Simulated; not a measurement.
Start from MoP (space group P-6m2, No. 187; a = 3.2063 Å, c = 3.1738 Å).

All numbers come from plane-wave PAW DFT at the PBEsol level (unnamed code 420 eV), no spin-orbit coupling.

One change was made to it. Results:

The volume per atom goes up by 5.13 Å³ to 19.26 Å³; the c/a ratio increases by 0.027 to 1.017.

### Question
Which of these changes matches the shifts?
A) P → Sb
B) Mo → Zr
C) Mo → Pt

### Answer
A, P → Sb. For comparison, the volume per atom in the other runs: Mo → Pt gives 15.98 Å³; Mo → Zr gives 18.39 Å³.

Whether these cells are dynamically stable was not tested. As relaxed here, MoSb, PtP and ZrP are hypothetical phases, not in the database extracts checked. The final runs are not spin-polarised. An odd electron count without spin: MoSb, MoP, PtP and ZrP. PtP changed shape or symmetry markedly on relaxing and may have left the parent's structure type. ZrP has a high density of states at the Fermi level and may be magnetic at this level.
